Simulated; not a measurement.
NiAs-type CoSb

These are r²SCAN+rVV10 (plane waves, PAW) values and carry that method's errors.

Settings: plane-wave cutoff 560 eV, 18×18×12 k mesh (along the axes of the cell as run), Fermi–Dirac smearing 0.05 eV, no spin polarisation, scalar-relativistic PAW data made under PBE.

Cell: relaxed at this level.

```
Item                                                Value
------------------------------------------  -------------
equilibrium volume per atom                 16.35 Å³/atom
bulk modulus                                      150 GPa
equilibrium lattice constant a                    3.835 Å
c axis length                                     5.136 Å
band gap                                    zero (no gap)
pressure derivative B′ of the bulk modulus            4.8
```

Note: the bulk modulus comes from volumes at which shape and atoms were relaxed.

Spin–orbit coupling is not included.

Cost on a shared machine: about 14 core-minutes (a rough figure).
